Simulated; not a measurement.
Start of a relaxation of tetragonal BaTiO3 (1 0 0) on germanium (0 0 1) (film strained to the substrate, faces as cut), prepared with a machine-learned potential:

```
CELL_PARAMETERS angstrom
      4.07294     0.00000     0.01524
      0.00000     4.07294    -0.01925
     -0.23169    -1.83350    27.92434
ATOMIC_POSITIONS crystal
  Ge 0.04785 0.07864 0.08455
  Ge 0.54977 0.92335 0.03498
  Ge 0.52288 0.58778 0.18848
  Ge 0.02337 0.60032 0.13734
  Ge 0.02290 0.11887 0.29263
  Ge 0.52095 0.10855 0.24056
  Ge 0.53185 0.67425 0.39678
  Ge 0.02953 0.64330 0.34478
  Ge 0.03943 0.27810 0.49938
  Ge 0.53730 0.20430 0.44870
  Ge 0.54420 0.72162 0.60149
  Ge 0.04220 0.81065 0.55186
  Ba 0.55238 0.44824 0.74569
  Ti 0.04716 0.89380 0.67681
  O  0.54660 0.93519 0.66478
  O  0.04649 0.96618 0.74527
  O  0.04763 0.45169 0.67849
  Ba 0.55595 0.53641 0.89039
  Ti 0.06563 0.98186 0.81827
  O  0.53425 0.00271 0.81813
  O  0.04942 0.02864 0.89072
  O  0.04435 0.51175 0.81800
  Ti 0.05293 0.09705 0.95984
  O  0.55223 0.05062 0.97069
  O  0.05215 0.53663 0.95858
```

Calculation: PBE (plane waves to 420 eV, PAW). Scalar-relativistic, without spin–orbit coupling; the runs are not spin-polarised. Its k-point mesh 6×6×1, Fermi–Dirac width 0.05 eV.

Held fixed: cell quantities a, b, gamma; free forces relaxed under 0.04 eV/Å.

Problem. What does it relax into, and how much energy is released?

Solution. The energy falls by 1.292 eV, and the end has space group P1.

```
CELL_PARAMETERS angstrom
      4.07289     0.00006     0.02466
      0.00006     4.07287    -0.03064
     -0.16314    -1.91657    26.85966
ATOMIC_POSITIONS crystal
  Ge 0.04293 0.13815 0.07500
  Ge 0.54261 0.80381 0.03632
  Ge 0.54205 0.67268 0.18402
  Ge 0.04195 0.66354 0.12994
  Ge 0.04216 0.23177 0.29130
  Ge 0.54213 0.20057 0.23747
  Ge 0.54209 0.78354 0.39868
  Ge 0.04212 0.75983 0.34485
  Ge 0.04193 0.36043 0.50627
  Ge 0.54204 0.31175 0.45219
  Ge 0.54262 0.59148 0.59828
  Ge 0.04283 0.89420 0.56167
  Ba 0.54614 0.39515 0.74280
  Ti 0.04272 0.84095 0.67198
  O  0.54196 0.86069 0.66890
  O  0.03903 0.92019 0.74367
  O  0.04276 0.39651 0.67105
  Ba 0.54724 0.48649 0.89328
  Ti 0.06514 0.92233 0.81870
  O  0.52415 0.95167 0.81849
  O  0.03895 0.98594 0.89324
  O  0.03556 0.46583 0.81839
  Ti 0.04314 0.06161 0.96619
  O  0.54218 0.99335 0.96730
  O  0.04296 0.49805 0.96720
```
